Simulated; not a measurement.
Base system: KMgF3 in the cubic perovskite structure (space group Pm-3m, No. 221).

```yaml
crystal:
  lattice:
    - [4.05412, 0.00000, 0.00000]
    - [0.00000, 4.05412, 0.00000]
    - [0.00000, 0.00000, 4.05412]
  atoms:
    - { symbol: K, position: [0.00000, 0.00000, 0.00000] }
    - { symbol: Mg, position: [0.50000, 0.50000, 0.50000] }
    - { symbol: F, position: [0.50000, 0.00000, 0.50000] }
    - { symbol: F, position: [0.00000, 0.50000, 0.50000] }
    - { symbol: F, position: [0.50000, 0.50000, 0.00000] }
```

Cartesian axes are those of the cell as printed.

Computed with Kohn–Sham DFT with the PBE functional, run with PAW and 420 eV plane waves, no spin-orbit coupling.

Base values:

```
Property                Value
-------------------  --------
Band gap              6.96 eV
Smallest direct gap   7.28 eV
Pressure             0.01 GPa
```

The change: compressive biaxial strain of 0.60 % in the plane normal to [001], as in epitaxy on a mismatched substrate; the out-of-plane cell vector and the atoms relax.

**Question.** Predict the new band gap, out-of-plane strain, smallest direct gap and pressure.

**Answer.** The band gap increases by 0.05 eV, from 6.96 eV to 7.01 eV; the out-of-plane strain amounts to +0.40 %; the smallest direct gap increases by 0.06 eV (7.28 eV → 7.34 eV); the pressure (mean of the normal stresses, compression positive) goes up by 0.555 GPa, from 0.01 GPa to 0.56 GPa.

Whether these cells are dynamically stable was not tested.
